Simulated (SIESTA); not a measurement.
## A short convergence ladder for NaBr (Fm-3m, 2 atoms in the cell)

```
CELL_PARAMETERS angstrom
      0.00000     2.97008     2.97008
      2.97008     0.00000     2.97008
      2.97008     2.97008     0.00000
ATOMIC_POSITIONS crystal
  Na 0.00000 0.00000 0.00000
  Br 0.50000 0.50000 0.50000
```

Base method: SIESTA with GGA PBE, numerical atomic orbitals DZP, PseudoDojo PBE standard norm-conserving potentials (rewritten from UPF to PSML).

Base settings: XC.functional = GGA; XC.authors = PBE; potentials = PseudoDojo PBE standard; PAO.BasisSize = DZP; PAO.EnergyShift = 0.01 Ry; MeshCutoff = 300 Ry; kgrid.MonkhorstPack = 7 7 7; OccupationFunction = FD; ElectronicTemperature = 232.09 K; MaxSCFIterations = 150.

Core times come from one kind of shared machine, to one figure; runs under 30 s give none.

**The force threshold of a relaxation**

On NaBr (I4mm, 2 atoms in the cell): one atom moved by 0.15 angstrom.

In this ladder: MD.TypeOfRun = FIRE; MD.Steps = 40.

The mesh stays at the base's, so the ladder's end is converged at best in this setting alone.

Only quantities that move along the ladder and can be compared are tabulated.

| MD.MaxForceTol | free energy less the last step's (meV/atom) | largest force left (eV/Å) | relaxation steps | core time / last (rough) |
|---|---|---|---|---|
| 0.2 eV/Ang | 4.80 | 0.1912 | 4 | 0.3 |
| 0.1 eV/Ang | 1.31 | 0.0905 | 6 | 0.3 |
| 0.05 eV/Ang | 0.24 | 0.0378 | 7 | 0.4 |
| 0.03 eV/Ang | 0.08 | 0.0250 | 8 | 0.4 |
| 0.02 eV/Ang | 0.04 | 0.0182 | 12 | 0.6 |
| 0.01 eV/Ang | 0.01 | 0.0089 | 15 | 0.5 |
| 0.005 eV/Ang | 0.00 | 0.0013 | 17 | 0.8 |
| 0.002 eV/Ang | 0.00 | 0.0013 | 17 | 0.5 |
| 0.001 eV/Ang | 0.00 | 0.0006 | 31 | 1 |

Coarsest MD.MaxForceTol that holds the largest force left within 0.02 eV/Å of the last step, with all finer ones: 0.02 eV/Ang; the step before is off by 0.024 eV/Å.

Coarsest MD.MaxForceTol that holds the free energy within 1 meV/atom of the last step, with all finer ones: 0.05 eV/Ang, at about 0.4 of the last step's time; the step before is off by 1.3 meV/atom.

On the base run: the starting cell has typed, rounded lattice constants, without a prior relaxation at this level. Its lattice was rescaled by up to half a per cent. Values carry the incompleteness of an atom-centred basis.
